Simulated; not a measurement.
# Hypothetical zinc blende NaCl, element substitutions

The reference is NaCl in the zinc blende structure (space group F-43m, No. 216; a = 6.177 Å; a hypothetical phase, not in the database extracts checked).

Each row replaces one element on all its sites; cell and atoms are relaxed.

Computed with r2SCAN, without spin-orbit coupling.

```json
[
 {"case": "base", "density": "1.65 g/cm³", "shortest interatomic distance": "2.675 Å"},
 {"case": "Na → Mg", "density": "1.77 g/cm³", "shortest interatomic distance": "2.630 Å"},
 {"case": "Cl → F", "density": "2.15 g/cm³", "shortest interatomic distance": "2.192 Å"},
 {"case": "Na → Tm", "density": "5.28 g/cm³", "shortest interatomic distance": "2.753 Å"}
]
```

The magnetic state is the one reached from the starting moments; the real material's order can differ, and small cells can't hold many antiferromagnetic ones. Open 4f shells without U are poorly described, and the f state was not checked. Stability against distortions was not tested. As relaxed here, MgCl, NaF and TmCl are hypothetical phases. No Hubbard U is applied, and correlation can decide whether such a compound is a metal.
